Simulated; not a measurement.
Starting geometry of a relaxation of a model of amorphous Si30N42Mg3, as a machine-learned potential (CHGNet) left it. It is a model cell: composition and starting density were chosen by hand, and all elements were melted together.

```xyz
75
Lattice="9.4340 0.0000 0.0000 0.0000 9.4340 0.0000 0.0000 0.0000 9.4340" Properties=species:S:1:pos:R:3 pbc="T T T"
Si     3.4745     5.0592     0.7880
Si     5.0520     2.9771     5.8365
Si     7.7348     3.6976     2.4093
Si     7.6174     0.6286     3.4487
Si     7.7451     6.9992     8.0014
Si     4.7563     0.0964     1.7783
Si     3.5686     2.8418     8.3209
Si     0.8848     5.4054     1.7787
Si     7.5998     9.1340     0.7071
Si     6.3271     4.3246     7.4340
Si     0.6290     8.5988     2.5283
Si     4.3789     7.1341     1.4884
Si     7.8479     2.0589     8.4505
Si     7.2812     0.1126     6.1116
Si     8.1449     3.1375     5.1317
Si     8.7361     4.4882     9.0019
Si     0.8091     0.7630     5.0391
Si     4.7322     6.7337     7.9052
Si     5.3808     7.7379     4.1049
Si     5.0124     4.9983     3.4642
Si     0.1180     9.2261     7.8425
Si     0.9158     2.7103     7.0844
Si     1.5335     6.4852     8.3315
Si     0.7518     4.3420     4.2757
Si     2.3550     9.3442     0.1393
Si     3.4475     2.0163     4.0997
Si     2.8285     4.8866     6.1268
Si     5.2088     0.4263     8.3604
Si     2.0547     7.1789     4.1750
Si     5.0581     2.6756     1.5484
N      8.4124     4.2513     3.8680
N      4.8082     3.5780     7.4208
N      1.6832     5.6492     5.0345
N      6.4834     9.1010     4.6223
N      5.5063     8.1174     2.3874
N      7.1602     3.6669     8.7800
N      8.5924     0.6222     9.0888
N      1.1261     6.9302     2.5996
N      1.7815     1.8269     4.1354
N      1.3445     0.3385     1.4696
N      0.9438     0.9561     6.7860
N      8.2988     8.3445     6.9333
N      3.5022     1.0906     8.5601
N      9.4258     2.9689     8.4885
N      1.4350     8.2596     8.4870
N      4.3183     1.5158     5.4490
N      0.2356     3.5051     5.7587
N      4.2966     1.5463     2.6210
N      3.0841     6.1997     7.2713
N      5.9670     3.8784     2.3804
N      6.5891     1.1488     7.4083
N      6.0997     6.1848     3.9697
N      8.6132     4.8977     1.2942
N      6.3440     6.0535     7.3946
N      3.5909     8.5697     0.9911
N      8.3786     1.2233     4.9942
N      7.9986     1.9844     2.3771
N      3.8257     5.7160     2.3792
N      1.3678     4.0742     2.7028
N      2.3986     3.5028     7.2135
N      4.8916     8.3921     7.6268
N      5.9127     0.7997     0.6146
N      3.6610     7.7889     4.5271
N      4.6197     6.1651     0.0911
N      8.2663     8.8017     2.3638
N      0.9707     8.6498     4.2971
N      6.6979     3.5173     5.9013
N      9.2207     5.9249     8.0808
N      7.3820     7.5654     0.1507
N      1.8509     5.4958     0.3119
N      3.8573     3.4053     0.5326
N      4.0600     4.0273     4.7156
Mg     0.7922     2.1340     2.2358
Mg     3.6872     9.1111     6.1246
Mg     7.3345     6.7220     2.1643
```

These are PBE, scalar-relativistic without spin-orbit coupling (plane waves to 420 eV, PAW) values and carry that method's errors. Sampling: the zone centre alone; Fermi-Dirac width 0.02 eV; no spin polarisation. The cell is held.

Bonds are counted up to Si-Si 2.60 Å, Si-N 2.16 Å, Si-Mg 2.82 Å, N-N 1.70 Å, N-Mg 2.54 Å, Mg-Mg 3.19 Å. Two cations that share two anions don't count as bonded, nor two that share one unless they lie closer than Si-Si 2.38 Å, Si-Mg 2.74 Å, Mg-Mg 3.10 Å.

Question: What does the relaxation do?

Answer: The energy falls by 22 meV/atom in 39 steps, and the largest force component goes from 0.83 to 0.016 eV/Å. The calculation finished and met its thresholds. Stress components of up to 3.9 GPa stay. Mean coordination at one set of cut-offs (metal atoms count anions alone where O, N, F or Cl are present): Si 3.93 to 4.00, N 3.10 to 3.12, Mg 4.00 to 3.67. A later run seeded with moments lost them.

Question: How do the atoms move (Å, apart from the cell's own change and a common shift)?

Answer: 
```json
[
 {"atom": "Mg73", "dx": "1.22", "dy": "0.11", "dz": "-0.06"},
 {"atom": "Si26", "dx": "0.05", "dy": "-1.12", "dz": "0.07"},
 {"atom": "N57", "dx": "-0.97", "dy": "0.14", "dz": "0.04"},
 {"atom": "N63", "dx": "-0.16", "dy": "0.64", "dz": "-0.12"},
 {"atom": "Mg74", "dx": "-0.41", "dy": "0.13", "dz": "0.50"},
 {"atom": "Si30", "dx": "0.23", "dy": "0.01", "dz": "0.43"},
 {"atom": "N52", "dx": "-0.19", "dy": "0.23", "dz": "0.32"},
 {"atom": "N72", "dx": "0.05", "dy": "0.29", "dz": "0.31"},
 {"atom": "N50", "dx": "-0.13", "dy": "0.34", "dz": "0.22"},
 {"atom": "Si20", "dx": "-0.12", "dy": "0.22", "dz": "0.24"},
 {"atom": "N62", "dx": "0.09", "dy": "-0.24", "dz": "-0.20"},
 {"atom": "N39", "dx": "0.17", "dy": "-0.23", "dz": "-0.03"},
 {"atom": "N65", "dx": "-0.07", "dy": "0.22", "dz": "-0.11"},
 {"atom": "N66", "dx": "-0.24", "dy": "0.00", "dz": "-0.08"},
 {"atom": "Si29", "dx": "-0.20", "dy": "0.12", "dz": "-0.10"},
 {"atom": "N71", "dx": "0.01", "dy": "-0.12", "dz": "0.22"},
 {"atom": "Si19", "dx": "-0.09", "dy": "0.21", "dz": "0.01"},
 {"atom": "N32", "dx": "0.08", "dy": "-0.18", "dz": "0.11"},
 {"atom": "Si6", "dx": "0.07", "dy": "-0.05", "dz": "-0.21"},
 {"atom": "Si3", "dx": "-0.15", "dy": "0.15", "dz": "0.05"},
 {"atom": "N48", "dx": "0.04", "dy": "-0.20", "dz": "-0.01"},
 {"atom": "N38", "dx": "-0.17", "dy": "0.04", "dz": "-0.10"},
 {"atom": "Si4", "dx": "-0.18", "dy": "0.07", "dz": "-0.06"},
 {"atom": "N58", "dx": "-0.10", "dy": "0.12", "dz": "0.11"},
 {"atom": "N56", "dx": "0.01", "dy": "0.07", "dz": "-0.17"},
 {"atom": "Si11", "dx": "-0.10", "dy": "0.11", "dz": "-0.10"},
 {"atom": "Mg75", "dx": "-0.01", "dy": "0.18", "dz": "-0.01"},
 {"atom": "Si28", "dx": "0.12", "dy": "-0.04", "dz": "-0.13"},
 {"atom": "N69", "dx": "0.15", "dy": "-0.06", "dz": "-0.04"},
 {"atom": "N47", "dx": "0.10", "dy": "-0.05", "dz": "-0.11"},
 {"atom": "N44", "dx": "0.01", "dy": "-0.05", "dz": "-0.15"},
 {"atom": "Si9", "dx": "0.01", "dy": "-0.02", "dz": "-0.15"},
 {"atom": "Si1", "dx": "0.03", "dy": "-0.07", "dz": "0.13"},
 {"atom": "N51", "dx": "0.10", "dy": "-0.04", "dz": "-0.08"},
 {"atom": "Si17", "dx": "-0.07", "dy": "0.02", "dz": "-0.12"},
 {"atom": "N55", "dx": "0.03", "dy": "-0.08", "dz": "-0.10"},
 {"atom": "N61", "dx": "0.06", "dy": "-0.05", "dz": "-0.11"},
 {"atom": "N33", "dx": "-0.01", "dy": "0.13", "dz": "-0.02"},
 {"atom": "Si22", "dx": "0.10", "dy": "-0.02", "dz": "-0.08"},
 {"atom": "N34", "dx": "-0.03", "dy": "0.10", "dz": "-0.07"},
 {"atom": "N46", "dx": "0.01", "dy": "-0.09", "dz": "0.09"},
 {"atom": "N54", "dx": "0.02", "dy": "-0.09", "dz": "0.08"},
 {"atom": "Si7", "dx": "0.02", "dy": "-0.02", "dz": "0.12"},
 {"atom": "N59", "dx": "0.10", "dy": "0.05", "dz": "0.03"},
 {"atom": "N41", "dx": "0.01", "dy": "-0.06", "dz": "-0.10"},
 {"atom": "Si2", "dx": "-0.11", "dy": "-0.02", "dz": "0.00"},
 {"atom": "N37", "dx": "0.07", "dy": "-0.03", "dz": "-0.08"},
 {"atom": "N42", "dx": "0.02", "dy": "-0.06", "dz": "-0.09"},
 {"atom": "Si10", "dx": "0.03", "dy": "-0.09", "dz": "0.04"},
 {"atom": "Si21", "dx": "0.00", "dy": "-0.05", "dz": "-0.08"},
 {"atom": "N36", "dx": "0.04", "dy": "-0.07", "dz": "0.05"},
 {"atom": "Si5", "dx": "0.04", "dy": "-0.07", "dz": "-0.05"},
 {"atom": "Si13", "dx": "0.05", "dy": "-0.05", "dz": "-0.07"},
 {"atom": "Si24", "dx": "-0.01", "dy": "0.09", "dz": "-0.03"},
 {"atom": "N53", "dx": "0.01", "dy": "-0.09", "dz": "-0.01"},
 {"atom": "N45", "dx": "0.02", "dy": "-0.04", "dz": "-0.08"},
 {"atom": "Si27", "dx": "0.05", "dy": "0.07", "dz": "-0.01"},
 {"atom": "N40", "dx": "0.04", "dy": "0.05", "dz": "-0.06"},
 {"atom": "Si16", "dx": "0.04", "dy": "-0.08", "dz": "-0.01"},
 {"atom": "N70", "dx": "0.03", "dy": "-0.08", "dz": "0.01"},
 {"atom": "Si23", "dx": "0.03", "dy": "-0.08", "dz": "0.00"},
 {"atom": "N60", "dx": "0.04", "dy": "0.05", "dz": "0.05"},
 {"atom": "N64", "dx": "0.00", "dy": "-0.06", "dz": "0.05"},
 {"atom": "Si14", "dx": "0.02", "dy": "-0.03", "dz": "-0.07"},
 {"atom": "N68", "dx": "0.04", "dy": "-0.06", "dz": "0.01"},
 {"atom": "Si18", "dx": "0.04", "dy": "-0.03", "dz": "0.03"},
 {"atom": "N67", "dx": "-0.01", "dy": "-0.06", "dz": "0.00"},
 {"atom": "N43", "dx": "-0.01", "dy": "-0.04", "dz": "-0.03"},
 {"atom": "Si25", "dx": "0.01", "dy": "-0.04", "dz": "-0.02"},
 {"atom": "N49", "dx": "0.03", "dy": "0.02", "dz": "0.03"},
 {"atom": "Si8", "dx": "-0.02", "dy": "-0.03", "dz": "-0.02"},
 {"atom": "N35", "dx": "0.01", "dy": "-0.01", "dz": "-0.03"},
 {"atom": "Si12", "dx": "-0.01", "dy": "-0.03", "dz": "0.01"},
 {"atom": "N31", "dx": "0.01", "dy": "0.02", "dz": "-0.01"},
 {"atom": "Si15", "dx": "0.01", "dy": "0.01", "dz": "0.00"}
]
```
